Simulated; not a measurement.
The reference is Sn (space group I4_1/amd, No. 141; a = 5.949 Å, c = 3.214 Å; relaxed with 0.1 eV smearing). Axes: x, y, z lie along a, b, c of the conventional cell.

Calculations: DFT with PBE, PAW potentials and a 420 eV plane-wave cutoff, no spin-orbit coupling.

Before the change:

The pressure is 0.0 GPa.

Modification: tensile biaxial strain of 0.86 % in the plane normal to [001], as in epitaxy on a mismatched substrate; the out-of-plane cell vector and the atoms relax.

Q: How does this affect the pressure and out-of-plane strain?

A: The pressure (mean of the normal stresses, compression positive) goes from zero to -0.4 GPa; the out-of-plane strain comes out as -0.76 %.

A biaxial case was relaxed in a doubled cell and then solved in the primitive one. Whether these cells are dynamically stable was not tested.
